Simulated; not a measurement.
**A computed series for Mg2Si: pressure series**

Take Mg2Si (space group Fm-3m, No. 225; a = 6.338 Å) as the base.

Cell and atoms are relaxed at each pressure.

The values are results of r2SCAN (PAW; 500 eV plane waves; scalar-relativistic without spin-orbit coupling), not measurements.

```
P (GPa)  V (Å³/atom)
-------  -----------
-2.01         22.020
-1.01         21.601
0.89          20.903
2.09          20.516
4.50          19.828
9.00          18.784
15.00         17.705
22.50         16.665
```

**Question.** Fit a third-order Birch–Murnaghan equation of state.

**Answer.** Least squares on P(V) = (3B₀/2)[(V₀/V)^(7/3) − (V₀/V)^(5/3)]·[1 + (3/4)(B₀′ − 4)((V₀/V)^(2/3) − 1)] gives V₀ = 21.22 Å³/atom, B₀ = 58 GPa and B₀′ = 3.9.

Between the base and pressure 4.5 GPa the gap moves from 0.45 eV to 0.37 eV, a mean slope of -18 meV/GPa.

Load acts through the strain it causes; cell and atoms are relaxed under it. Whether these cells are dynamically stable was not tested. No other phases were tried under pressure.
